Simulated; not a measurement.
Start from NaF in the rock salt structure (space group Fm-3m, No. 225; a = 4.701 Å). Axes: x, y, z lie along the cube axes.

Level of theory: PBE/PAW, scalar-relativistic without spin-orbit coupling.

Strains are applied to the cell and any free atomic positions relax.

One change was made to it. Results:

```json
[
 {"quantity": "pressure (mean of the normal stresses, compression positive)", "base": "0.0 kbar", "after": "15.8 kbar"},
 {"quantity": "gap character", "base": "direct at Γ", "after": "direct at Γ"},
 {"quantity": "electron mass", "base": "0.56 mₑ (at Γ)", "after": "0.56 mₑ (at Γ)"}
]
```

**Question.** Which change produced these results?
A) uniaxial strain ε_zz = −3.00 %
B) uniaxial strain ε_zz = +1.50 %
C) uniaxial strain ε_zz = −1.00 %

**Answer.** A, uniaxial strain ε_zz = −3.00 %. For comparison, the pressure in the other runs: uniaxial strain ε_zz = −1.00 % gives 4.7 kbar; uniaxial strain ε_zz = +1.50 % gives -6.2 kbar.

Masses are band curvatures over ±0.01 Å⁻¹ around the edge. Whether these cells are dynamically stable was not tested. Labels are those of the standard path for the cell's own space group.
